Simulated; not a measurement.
Chalcopyrite LiInTe₂: cohesive energy by level of theory

No measured value is used here.

| level (code) | value (eV/atom) | cell (Å³/atom) |
|---|---|---|
| LDA | ___ | 31.06 |
| PBE | 2.83 | 34.10 |
| PBEsol-D3(BJ) | ___ | 30.70 |
| rVV10 | 3.08 | 33.69 |
| r²SCAN | 2.91 | 33.38 |
| r²SCAN+rVV10 | 3.07 | 32.67 |
| HSE06 | 2.83 | 33.17 |

Q: What belongs in the gaps?

A: 
- LDA, value (eV/atom): 3.45
- PBEsol-D3(BJ), value (eV/atom): 3.39

Density-functional levels without +SOC have no spin–orbit coupling, which shifts binding energies of heavy elements. Each level is taken at its own relaxed cell. Cutoffs and k meshes differ between the levels. The program's density-functional and Hartree–Fock values are scalar-relativistic unless marked +SOC, with PAW data made under PBE.
